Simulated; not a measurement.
Structure of amorphous Ga₂₄O₃₉B₂ (periodic cell):

```
CELL_PARAMETERS angstrom
      9.34798    -0.04614     0.03286
     -0.04614     9.05824     0.01237
      0.03286     0.01237     9.55000
ATOMIC_POSITIONS crystal
  Ga 0.90053 0.08986 0.68248
  Ga 0.73599 0.56479 0.18752
  Ga 0.56163 0.11937 0.11036
  Ga 0.48040 0.47257 0.57702
  Ga 0.05327 0.39597 0.14288
  Ga 0.52048 0.73086 0.35417
  Ga 0.65300 0.25798 0.35991
  Ga 0.67257 0.80756 0.64916
  Ga 0.01233 0.72324 0.03196
  Ga 0.35214 0.63736 0.08660
  Ga 0.10613 0.12816 0.38685
  Ga 0.29416 0.10634 0.87034
  Ga 0.23402 0.64664 0.75696
  Ga 0.81748 0.91383 0.27339
  Ga 0.27147 0.93445 0.18175
  Ga 0.90888 0.56416 0.73783
  Ga 0.33262 0.92370 0.55736
  Ga 0.17786 0.32286 0.62878
  Ga 0.58293 0.60748 0.87620
  Ga 0.78030 0.93966 0.92857
  Ga 0.35309 0.38144 0.30232
  Ga 0.56849 0.14890 0.68397
  Ga 0.94891 0.46968 0.42296
  Ga 0.01870 0.78314 0.50394
  O  0.00728 0.44931 0.60872
  O  0.38719 0.05267 0.04755
  O  0.70965 0.01998 0.62048
  O  0.76502 0.48752 0.85634
  O  0.92200 0.54973 0.10831
  O  0.03222 0.64283 0.36863
  O  0.75831 0.43457 0.34557
  O  0.50886 0.83442 0.51790
  O  0.37698 0.64643 0.89196
  O  0.68559 0.07100 0.27545
  O  0.06464 0.14535 0.58445
  O  0.51015 0.28113 0.22376
  O  0.85326 0.71180 0.60862
  O  0.18401 0.80182 0.62732
  O  0.25145 0.46204 0.15400
  O  0.18649 0.76235 0.10268
  O  0.57431 0.56501 0.07273
  O  0.11651 0.07378 0.18539
  O  0.69537 0.10924 0.97712
  O  0.25893 0.97623 0.38566
  O  0.58335 0.30927 0.80661
  O  0.26363 0.28621 0.79739
  O  0.05673 0.63186 0.85560
  O  0.29132 0.50826 0.62647
  O  0.65233 0.80281 0.84921
  O  0.40305 0.02926 0.71353
  O  0.42764 0.79532 0.19957
  O  0.71413 0.73518 0.30408
  O  0.55654 0.28181 0.52992
  O  0.13238 0.02204 0.94595
  O  0.58878 0.60273 0.67424
  O  0.95263 0.95335 0.40860
  O  0.83269 0.26773 0.74624
  O  0.87148 0.85732 0.08808
  O  0.02789 0.25086 0.01576
  O  0.46197 0.53539 0.38662
  O  0.00866 0.30854 0.31627
  O  0.25931 0.27767 0.44022
  O  0.92100 0.93471 0.79817
  B  0.08691 0.11861 0.04658
  B  0.72732 0.34366 0.80754
```

Methods: PBE, scalar-relativistic without spin-orbit coupling; r2SCAN, scalar-relativistic without spin-orbit coupling; HSE06, scalar-relativistic without spin-orbit coupling. Neutral PBE cell, which sets geometry, pressure and energy: sampling: a 2×2×2 Γ-centred mesh; Fermi-Dirac width 0.02 eV; no spin polarisation. Exact exchange is cut at the faces of this 9 Å cell, which leaves hybrid gaps a finite-size error.

Preparation: random packing, a CHGNet melt and quench, and a DFT relaxation. O atoms were pushed apart under 1.9 Å during the dynamics, to hinder bonds among them. The hot cell started wider than the set density and was brought back towards it in steps. It is the lowest in DFT energy of 2 quenches. It is a model cell: composition and starting density were chosen by hand, and all elements were melted together. No dispersion term was used. Its density started from a set value of 4.76 and ended at 4.76 g/cm³. Cooling (nominally 330 K/ps over its main leg) ran many orders faster than in experiment, which tends to leave more defects and strain. One small periodic cell is one sample of the glass; other quenches scatter about these values. The volume was held where the preparation left it and the shape relaxed.

Problem. Give the pressure, the energy against reference phases and the spacing of the highest filled and lowest empty levels.

Solution. 
Pressure on a 2×2×2 Γ-centred mesh: 1.45 GPa
Largest force and stress component on that mesh (the relaxation ran on the zone centre alone): 0.06 eV/Å and 1.5 GPa
Energy relative to beta Ga2O3 + B2O3 (P3_121) (lowest mix at this level among the phases computed, not always the ambient ones): 0.135 eV/atom
Level gap on a 2×2×2 Γ-centred mesh (PBE): 1.01 eV
Level gap at the zone centre (PBE): 1.00 eV
Level gap at the zone centre (r2SCAN): 1.48 eV
Level gap at the zone centre (HSE06): 2.66 eV
Distance between the nearest levels spread over more than a fifth of the atoms or a third of the atoms of their main element (six at least) (PBE, zone centre): 2.06 eV

Problem. At PBE and the zone centre, how localised are the states just below and above the Fermi level (participation number: the atoms over which a state spreads)?

Solution. The highest filled state is spread over 2.8 atoms' worth, largest on O63, with weights by element (charge in smoothed Voronoi cells) O 0.94, Ga 0.05, B 0.01. The lowest empty state is spread over 56.6 atoms' worth, largest on Ga7, with weights by element (charge in smoothed Voronoi cells) O 0.53, Ga 0.46, B 0.01.

At PBE the levels at the filled edge of the gap are localised (band-tail or defect states), and the nearest spread-out levels lie 2.1 eV apart at the zone centre.

Neighbours within Ga-Ga 2.68 Å, Ga-O 2.30 Å, Ga-B 2.27 Å, O-O 1.58 Å, O-B 1.80 Å, B-B 1.97 Å count as bonded. Two cations that share two anions don't count as bonded, nor two that share one unless they lie closer than Ga-Ga 2.61 Å, Ga-B 2.20 Å, B-B 1.80 Å.

Added carriers, by PBE, scalar-relativistic without spin-orbit coupling on the zone centre alone. Charged cells keep the cell fixed and stand in a uniform background, with no image correction, at a width of 0.01 eV; where the count is odd the moment is locked at 1 μB, unless the neutral cell bore moments. Each starts from the undistorted neutral geometry alone. PBE's self-interaction favours spread-out carriers, so it can miss traps that a hybrid finds.

Problem. What happens at PBE when the cell takes an extra electron and the atoms relax?

Solution. Relaxation lowers the charged cell by 0.02 eV. The largest moves are O59 0.03 Å, Ga7 0.03 Å, O34 0.02 Å, O31 0.02 Å. The level that holds the added charge spreads over 56.3 atoms' worth, most on Ga7 (weight 0.04): a carrier spread over the cell. No bond crosses its cut-off with a change of over 0.15 Å (metal-metal contacts aside). Made neutral again at that geometry, the cell lies +0.02 eV from the neutral start.

Problem. What happens at PBE when the cell takes a hole and the atoms relax?

Solution. Relaxation lowers the charged cell by 0.45 eV. The largest moves are O63 0.28 Å, O43 0.28 Å, O37 0.18 Å, O46 0.17 Å. The level that was emptied spreads over 3.1 atoms' worth, most on O63 (weight 0.47): a localised (trapped) carrier, which neighbours of that atom can share. No bond crosses its cut-off with a change of over 0.15 Å (metal-metal contacts aside). Made neutral again at that geometry, the cell lies +0.72 eV from the neutral start (a closed shell was imposed there, with levels 0.09 eV apart, so this is an upper bound).
